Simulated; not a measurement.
Levels about the gap of amorphous Si$_{30}$N$_{41}$Al (72 atoms in a cell of 809 Å³, 2.96 g/cm³; zone centre alone, so wide bands show as single levels with stretches between that a denser mesh fills), at the geometry that PBE relaxed, where it gives 5.9 GPa on a denser mesh. The participation number counts the atoms over which a state spreads; weights are charges in smoothed Voronoi cells. The levels come from a single point, so bond lengths are those of that geometry. Method of the levels: PBE, scalar-relativistic without spin-orbit coupling. Sampling: the zone centre alone; Fermi-Dirac width 0.02 eV; no spin polarisation. At PBE the highest filled and lowest empty levels lie 2.58 eV apart at the zone centre. The filled levels next to the gap spread over fewer atoms than those deeper down, as in a band tail, with no sharp divide between localised and spread-out states.

A CHGNet melt-quench gave the starting glass, which DFT then relaxed. N atoms were pushed apart under 1.9 Å during the dynamics, to hinder bonds among them. The hot cell started wider than the set density and was brought back towards it in steps. It is the lowest in DFT energy of 2 quenches. It is a model cell: composition and starting density were chosen by hand, and all elements were melted together. No dispersion term was used. Its density started from a set value of 2.96 and ended at 2.96 g/cm³. Cooling (nominally 450 K/ps over its main leg) ran many orders faster than in experiment, which tends to leave more defects and strain. One small periodic cell is one sample of the glass; other quenches scatter about these values. The volume was held where the preparation left it and the shape relaxed, at a PBE pressure of 5.9 GPa. Stress components on the final sampling reach 6.0 GPa. On a 2×2×2 Γ-centred mesh force components of up to 0.13 eV/Å stay, since the relaxation ran on the zone centre alone.

```json
[
 {"E - E(highest filled), eV": "-0.81", "filling": "filled", "participation number": "20.9", "largest on": "N, 3 neighbours", "weight N": "0.88", "weight Si": "0.11", "weight Al": "0.00"},
 {"E - E(highest filled), eV": "-0.70", "filling": "filled", "participation number": "22.7", "largest on": "N, 3 neighbours", "weight N": "0.89", "weight Si": "0.11", "weight Al": "0.00"},
 {"E - E(highest filled), eV": "-0.65", "filling": "filled", "participation number": "25.0", "largest on": "N, 3 neighbours", "weight N": "0.89", "weight Si": "0.10", "weight Al": "0.00"},
 {"E - E(highest filled), eV": "-0.57", "filling": "filled", "participation number": "17.2", "largest on": "N, 3 neighbours", "weight N": "0.89", "weight Si": "0.10", "weight Al": "0.01"},
 {"E - E(highest filled), eV": "-0.48", "filling": "filled", "participation number": "12.7", "largest on": "N, 3 neighbours", "weight N": "0.89", "weight Si": "0.10", "weight Al": "0.00"},
 {"E - E(highest filled), eV": "-0.29", "filling": "filled", "participation number": "14.5", "largest on": "N, 3 neighbours", "weight N": "0.90", "weight Si": "0.09", "weight Al": "0.01"},
 {"E - E(highest filled), eV": "0.00", "filling": "filled", "participation number": "10.9", "largest on": "N, 3 neighbours", "weight N": "0.90", "weight Si": "0.09", "weight Al": "0.00"},
 {"E - E(highest filled), eV": "2.58", "filling": "empty", "participation number": "32.5", "largest on": "Si, 4 neighbours", "weight N": "0.51", "weight Si": "0.46", "weight Al": "0.03"},
 {"E - E(highest filled), eV": "3.16", "filling": "empty", "participation number": "19.5", "largest on": "Si, 4 neighbours", "weight N": "0.44", "weight Si": "0.54", "weight Al": "0.02"},
 {"E - E(highest filled), eV": "3.40", "filling": "empty", "participation number": "18.8", "largest on": "Si, 4 neighbours", "weight N": "0.45", "weight Si": "0.55", "weight Al": "0.00"},
 {"E - E(highest filled), eV": "3.73", "filling": "empty", "participation number": "22.5", "largest on": "Al, 4 neighbours", "weight N": "0.45", "weight Si": "0.41", "weight Al": "0.14"},
 {"E - E(highest filled), eV": "3.85", "filling": "empty", "participation number": "29.7", "largest on": "Si, 4 neighbours", "weight N": "0.48", "weight Si": "0.50", "weight Al": "0.02"},
 {"E - E(highest filled), eV": "4.08", "filling": "empty", "participation number": "37.3", "largest on": "Si, 4 neighbours", "weight N": "0.45", "weight Si": "0.51", "weight Al": "0.04"},
 {"E - E(highest filled), eV": "4.09", "filling": "empty", "participation number": "35.2", "largest on": "Si, 4 neighbours", "weight N": "0.46", "weight Si": "0.53", "weight Al": "0.01"}
]
```

Most localised among these is the filled level at +0.00 eV, which still spreads over about 11 atoms. Its largest weight is on a N atom with 3 neighbours (Si 1.66 Å, Si 1.71 Å, Si 1.74 Å).
